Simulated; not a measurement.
A structure of polar orthorhombic HfO2 with one O vacancy, 48 sites off equilibrium:

```xyz
47
Lattice="10.5877 0.0000 0.0000 0.0000 10.1382 0.0000 0.0000 0.0000 5.1012" Properties=species:S:1:pos:R:3 pbc="T T T"
Hf     2.8939     3.5575     1.3955
Hf     2.8352     8.7822     1.2840
Hf     8.1361     3.7237     1.3377
Hf     8.0820     8.8271     1.3614
Hf     5.1299     3.7244     3.8959
Hf     5.1384     8.8078     3.8675
Hf    10.4431     3.7268     3.8776
Hf    10.3896     8.8218     3.9348
Hf     2.4608     1.2903     3.9070
Hf     2.5236     6.5094     3.6966
Hf     7.7794     1.3787     3.8721
Hf     7.7272     6.4265     3.8916
Hf     0.1642     1.3590     1.3534
Hf     0.0135     6.4849     1.4114
Hf     5.5138     1.3290     1.3146
Hf     5.4702     6.3984     1.3033
O      4.4347     4.7610     0.5573
O      4.5698     9.7863     0.5829
O      9.9637     4.7786     0.5595
O      9.8941     9.7738     0.6435
O      3.3702     4.7314     3.1146
O      3.3602     9.7744     3.1282
O      8.7330     4.7955     3.0945
O      8.6745     9.8088     3.1732
O      0.6993     0.3519     3.1714
O      0.8000     5.4017     3.0642
O      6.0371     0.3503     3.1352
O      5.9986     5.4071     3.1380
O      1.8895     0.3061     0.5763
O      7.2345     0.3550     0.5736
O      7.1930     5.3759     0.5759
O      1.4233     2.6894     2.6461
O      1.3714     7.8667     2.5629
O      6.7194     2.7498     2.5771
O      6.6817     7.7911     2.5927
O      1.2995     2.7925     0.1038
O      1.2152     7.5311     0.0242
O      6.5396     2.7424     0.0339
O      6.4898     7.7852     0.0417
O      3.9193     2.2879     0.0570
O      3.8438     7.3937    -0.0129
O      9.2153     2.3714     0.0496
O      9.1098     7.4386     0.0948
O      4.0664     2.3318     2.6013
O      4.0515     7.4259     2.5342
O      9.3590     2.3656     2.6015
O      9.3130     7.4358     2.6652
```

Calculation: PBE (plane waves to 420 eV, PAW). Scalar-relativistic, without spin–orbit coupling. Its k-point mesh 2×2×4, Fermi–Dirac width 0.01 eV.

**Question.** What forces act on the atoms (eV/Å, in the order given), and what is the pressure?

**Answer.** 
| atom | Fx | Fy | Fz |
|---|---|---|---|
| Hf1 | -1.136 | 1.971 | -0.651 |
| Hf2 | -0.499 | -1.117 | -0.045 |
| Hf3 | 0.499 | 0.146 | -0.174 |
| Hf4 | 0.274 | -0.544 | -0.031 |
| Hf5 | -1.239 | 0.320 | -0.105 |
| Hf6 | -0.637 | -0.566 | -0.115 |
| Hf7 | 1.427 | 1.253 | 0.304 |
| Hf8 | 0.793 | -1.067 | -0.152 |
| Hf9 | 0.025 | 0.792 | -0.028 |
| Hf10 | -1.096 | -1.880 | 0.540 |
| Hf11 | 0.139 | 0.369 | -0.108 |
| Hf12 | 0.431 | 0.000 | -0.174 |
| Hf13 | 0.505 | 0.507 | -0.076 |
| Hf14 | 2.336 | -1.041 | -0.543 |
| Hf15 | -0.642 | 0.544 | -0.100 |
| Hf16 | -1.049 | -0.247 | -0.138 |
| O17 | 1.127 | 0.004 | -0.099 |
| O18 | 0.326 | 0.142 | 0.033 |
| O19 | -0.908 | -0.565 | -0.013 |
| O20 | -0.210 | 0.112 | 0.111 |
| O21 | 0.586 | -0.525 | 0.226 |
| O22 | 0.118 | 0.048 | -0.008 |
| O23 | -0.534 | -0.050 | -0.015 |
| O24 | -0.399 | 0.280 | -0.090 |
| O25 | -0.117 | 0.065 | 0.024 |
| O26 | -0.905 | -0.360 | 0.322 |
| O27 | 0.060 | 0.004 | -0.035 |
| O28 | 0.336 | 0.210 | -0.082 |
| O29 | 0.018 | -0.079 | 0.089 |
| O30 | 0.125 | -0.036 | 0.029 |
| O31 | 0.104 | 0.069 | -0.031 |
| O32 | -0.074 | -0.411 | 0.133 |
| O33 | -0.271 | 0.839 | 0.072 |
| O34 | 0.224 | -0.143 | 0.094 |
| O35 | 0.202 | 0.138 | 0.026 |
| O36 | -0.454 | -0.669 | -0.037 |
| O37 | -0.523 | 1.411 | -0.273 |
| O38 | 0.197 | -0.209 | 0.200 |
| O39 | 0.099 | 0.124 | 0.123 |
| O40 | 0.293 | -0.421 | -0.123 |
| O41 | 0.571 | 0.598 | 0.168 |
| O42 | -0.426 | -0.306 | 0.067 |
| O43 | -0.579 | 0.238 | 0.034 |
| O44 | 0.697 | -0.549 | 0.354 |
| O45 | 0.833 | 0.384 | -0.078 |
| O46 | -0.188 | -0.221 | -0.036 |
| O47 | -0.459 | 0.439 | 0.411 |

Pressure: 0.81 GPa.
